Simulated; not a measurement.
Consider Re in the hcp (Mg type) structure (space group P6_3/mmc, No. 194).

Re is taken in the hexagonal space group P6₃/mmc (No. 194), the hcp (Mg type) structure, Pearson symbol hP2. Lattice parameters: a = 2.7508 Å, b = 2.7508 Å, c = 4.4414 Å, α = 90.00°, β = 90.00°, γ = 120.00°. Re on 2d sees 12 Re at 2.730–2.751 Å (anticuboctahedral). (Neighbours: up to the widest gap in distance over summed covalent radii, below 1.35, at either atom.)

The other end (x = 1) is Ti in the hcp (Mg type) structure (space group P6_3/mmc, No. 194): 16.73 Å³/atom, gap zero.

Level of theory: PBEsol, PAW, 420 eV (no spin-orbit coupling).

Ti replaces a fraction x of Re; each row is one arrangement (x, atoms in the cell, starting space group or random), fully relaxed.

One change was made to it. Results:

| quantity | base | after |
|---|---|---|
| mixing energy (to 0.01 eV only: unlike meshes or grids) | – | -0.06 eV/atom |
| deviation of the volume from the linear (Vegard-type) interpolation | – | -2.9 % |
| shortest interatomic distance | 5.159 bohr | 4.877 bohr |

Problem. Which of these changes matches the shifts?
A. x(Ti) = 0.375, 8 atoms, Pmm2
B. x(Ti) = 0.75, 4 atoms, Imm2
C. x(Ti) = 0.625, 8 atoms, Pmm2
D. x(Ti) = 0.75, 8 atoms, C2

Solution. D, x(Ti) = 0.75, 8 atoms, C2. For comparison, the mixing energy in the other runs: x(Ti) = 0.625, 8 atoms, Pmm2 gives -0.33 eV/atom; x(Ti) = 0.375, 8 atoms, Pmm2 gives -0.30 eV/atom; x(Ti) = 0.75, 4 atoms, Imm2 gives -0.25 eV/atom.

These are small ordered cells, not random alloys; other orderings at the same x differ. Spin-orbit coupling, missing from the scalar runs, can matter with Re. Whether these cells are dynamically stable was not tested. The final runs are not spin-polarised. An odd electron count without spin: Ti5Re3, Ti3Re5 and Ti3Re. Under x(Ti) = 0.625, 8 atoms, Pmm2, x(Ti) = 0.375, 8 atoms, Pmm2 and x(Ti) = 0.75, 4 atoms, Imm2 the cell changed shape so far that it is another structure.
